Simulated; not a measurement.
Structure of amorphous Si$_{30}$N$_{40}$ (periodic cell):

```yaml
crystal:
  lattice:
    - [9.47676, 0.00000, 0.00000]
    - [0.00000, 9.47676, 0.00000]
    - [0.00000, 0.00000, 9.47676]
  atoms:
    - { symbol: Si, position: [0.76428, 0.95978, 0.78790] }
    - { symbol: Si, position: [0.66808, 0.75163, 0.12397] }
    - { symbol: Si, position: [0.44924, 0.24946, 0.97377] }
    - { symbol: Si, position: [0.68110, 0.25000, 0.76627] }
    - { symbol: Si, position: [0.00218, 0.98219, 0.98949] }
    - { symbol: Si, position: [0.16990, 0.75199, 0.98577] }
    - { symbol: Si, position: [0.61991, 0.80240, 0.56103] }
    - { symbol: Si, position: [0.10474, 0.58454, 0.25993] }
    - { symbol: Si, position: [0.59568, 0.97514, 0.35573] }
    - { symbol: Si, position: [0.34239, 0.38714, 0.51986] }
    - { symbol: Si, position: [0.06810, 0.89026, 0.70196] }
    - { symbol: Si, position: [0.00233, 0.29608, 0.09248] }
    - { symbol: Si, position: [0.25631, 0.08367, 0.02274] }
    - { symbol: Si, position: [0.57340, 0.32348, 0.41009] }
    - { symbol: Si, position: [0.94088, 0.43357, 0.80168] }
    - { symbol: Si, position: [0.12373, 0.11534, 0.49498] }
    - { symbol: Si, position: [0.12950, 0.89121, 0.23485] }
    - { symbol: Si, position: [0.27852, 0.83827, 0.44759] }
    - { symbol: Si, position: [0.43080, 0.57100, 0.95079] }
    - { symbol: Si, position: [0.20722, 0.19999, 0.73695] }
    - { symbol: Si, position: [0.79606, 0.56776, 0.39109] }
    - { symbol: Si, position: [0.62482, 0.71342, 0.87060] }
    - { symbol: Si, position: [0.80548, 0.02720, 0.13155] }
    - { symbol: Si, position: [0.88096, 0.60131, 0.06278] }
    - { symbol: Si, position: [0.08687, 0.62191, 0.55774] }
    - { symbol: Si, position: [0.83230, 0.02535, 0.55178] }
    - { symbol: Si, position: [0.18373, 0.51847, 0.76507] }
    - { symbol: Si, position: [0.63342, 0.49709, 0.65638] }
    - { symbol: Si, position: [0.32019, 0.34711, 0.18851] }
    - { symbol: Si, position: [0.81211, 0.22881, 0.34738] }
    - { symbol: N, position: [0.77757, 0.71660, 0.96913] }
    - { symbol: N, position: [0.11985, 0.05811, 0.67063] }
    - { symbol: N, position: [0.76991, 0.63053, 0.21922] }
    - { symbol: N, position: [0.91789, 0.43295, 0.98898] }
    - { symbol: N, position: [0.11249, 0.34956, 0.79296] }
    - { symbol: N, position: [0.40958, 0.38545, 0.34645] }
    - { symbol: N, position: [0.05131, 0.66111, 0.10207] }
    - { symbol: N, position: [0.72717, 0.90950, 0.46077] }
    - { symbol: N, position: [0.54597, 0.56613, 0.80071] }
    - { symbol: N, position: [0.33022, 0.15168, 0.86418] }
    - { symbol: N, position: [0.68215, 0.62821, 0.53317] }
    - { symbol: N, position: [0.07478, 0.85814, 0.87739] }
    - { symbol: N, position: [0.13716, 0.39472, 0.20588] }
    - { symbol: N, position: [0.01356, 0.58629, 0.72444] }
    - { symbol: N, position: [0.52231, 0.36530, 0.58681] }
    - { symbol: N, position: [0.96401, 0.93256, 0.16547] }
    - { symbol: N, position: [0.16341, 0.78768, 0.58564] }
    - { symbol: N, position: [0.26534, 0.62548, 0.89168] }
    - { symbol: N, position: [0.19030, 0.98989, 0.37837] }
    - { symbol: N, position: [0.98456, 0.58043, 0.40895] }
    - { symbol: N, position: [0.61251, 0.23680, 0.92091] }
    - { symbol: N, position: [0.23584, 0.90441, 0.08097] }
    - { symbol: N, position: [0.24790, 0.23908, 0.55391] }
    - { symbol: N, position: [0.77977, 0.39746, 0.71898] }
    - { symbol: N, position: [0.36664, 0.17753, 0.13108] }
    - { symbol: N, position: [0.62480, 0.84227, 0.74603] }
    - { symbol: N, position: [0.46695, 0.86517, 0.45543] }
    - { symbol: N, position: [0.65500, 0.92956, 0.18433] }
    - { symbol: N, position: [0.89363, 0.90110, 0.67061] }
    - { symbol: N, position: [0.82565, 0.01250, 0.94899] }
    - { symbol: N, position: [0.40690, 0.41874, 0.04016] }
    - { symbol: N, position: [0.51662, 0.71330, 0.02653] }
    - { symbol: N, position: [0.74385, 0.39272, 0.38788] }
    - { symbol: N, position: [0.85604, 0.20564, 0.17567] }
    - { symbol: N, position: [0.25015, 0.52626, 0.59007] }
    - { symbol: N, position: [0.93687, 0.14331, 0.45727] }
    - { symbol: N, position: [0.08389, 0.14801, 0.01507] }
    - { symbol: N, position: [0.21077, 0.72934, 0.30978] }
    - { symbol: N, position: [0.72963, 0.10589, 0.68083] }
    - { symbol: N, position: [0.63383, 0.15633, 0.36902] }
```

Methods: PBE, scalar-relativistic without spin-orbit coupling; r2SCAN, scalar-relativistic without spin-orbit coupling; HSE06, scalar-relativistic without spin-orbit coupling. Neutral PBE cell, which sets geometry, pressure and energy: sampling: a 2×2×2 Γ-centred mesh; Fermi-Dirac width 0.02 eV; no spin polarisation. Exact exchange is cut at the faces of this 9 Å cell, which leaves hybrid gaps a finite-size error.

The cell was made by melting and quenching with the CHGNet potential and then relaxed with DFT. N atoms were pushed apart under 1.9 Å during the dynamics, to hinder bonds among them. The hot cell started wider than the set density and was brought back towards it in steps. It is the lowest in DFT energy of 2 quenches. It is a model cell: composition and starting density were chosen by hand, and all elements were melted together. No dispersion term was used. A short ab initio anneal came between quench and relaxation. Its density started from a set value of 2.74 and ended at 2.74 g/cm³. The simulated quench (nominally 150 K/ps over its main leg) is rapid and tends to freeze in more defects than a deposited or slowly cooled glass has. One small periodic cell is one sample of the glass; other quenches scatter about these values. The volume was held where the preparation left it.

Q: Give the pressure, the energy against reference phases and the spacing of the highest filled and lowest empty levels.

A: 
Pressure on a 2×2×2 Γ-centred mesh: -1.56 GPa
Largest force and stress component on that mesh (the relaxation ran on the zone centre alone): 0.06 eV/Å and 3.8 GPa
Energy relative to beta Si3N4 (lowest mix at this level among the phases computed, not always the ambient ones): 32.2 kJ/mol-atom
Level gap on a 2×2×2 Γ-centred mesh (PBE): 2.59 eV
Level gap at the zone centre (PBE): 2.64 eV
Level gap at the zone centre (r2SCAN): 3.09 eV
Level gap at the zone centre (HSE06): 4.02 eV
Distance between the nearest levels spread over more than a fifth of the atoms or a third of the atoms of their main element (six at least) (PBE, zone centre): 2.68 eV

Q: At PBE and the zone centre, how localised are the states just below and above the Fermi level (participation number: the atoms over which a state spreads)?

A: The highest filled state is spread over 6.7 atoms' worth, largest on N51, with weights by element (charge in smoothed Voronoi cells) N 0.91, Si 0.09. The lowest empty state is spread over 44.2 atoms' worth, largest on Si27, with weights by element (charge in smoothed Voronoi cells) N 0.51, Si 0.49.

At PBE the levels at the filled edge of the gap are localised (band-tail or defect states).

Cut-offs for bonds: Si-Si 2.60 Å, Si-N 2.06 Å, N-N 1.70 Å. Two cations that share two anions don't count as bonded, nor two that share one unless they lie closer than Si-Si 2.38 Å.

Added carriers, by PBE, scalar-relativistic without spin-orbit coupling run with an electronic-structure code on the zone centre alone. Charged cells keep the cell fixed and stand in a uniform background, with no image correction, at a width of 0.01 eV; where the count is odd the moment is locked at 1 μB, unless the neutral cell bore moments. Each starts from the undistorted neutral geometry alone. PBE's self-interaction favours spread-out carriers, so it can miss traps that a hybrid finds.

Q: What happens at PBE when the cell takes an extra electron and the atoms relax?

A: Relaxation lowers the charged cell by 0.27 eV. The largest moves are Si27 0.21 Å, N35 0.14 Å, Si4 0.11 Å, N44 0.09 Å. The level that holds the added charge spreads over 10.4 atoms' worth, most on Si27 (weight 0.27): a partly localised carrier. No bond crosses its cut-off with a change of over 0.15 Å. Made neutral again at that geometry, the cell lies +0.69 eV from the neutral start.

Q: What happens at PBE when the cell takes a hole and the atoms relax?

A: Relaxation lowers the charged cell by 0.16 eV. The largest moves are Si4 0.36 Å, N51 0.29 Å, N45 0.15 Å, N61 0.09 Å. The level that was emptied spreads over 5.3 atoms' worth, most on N51 (weight 0.39): a localised (trapped) carrier, which neighbours of that atom can share. Bonds formed: Si4-N45. Made neutral again at that geometry, the cell lies +0.38 eV from the neutral start.

A PBE run started with 1 μB on atoms that lack a bond or may hold spare charge lost its moments; other starts weren't tried.
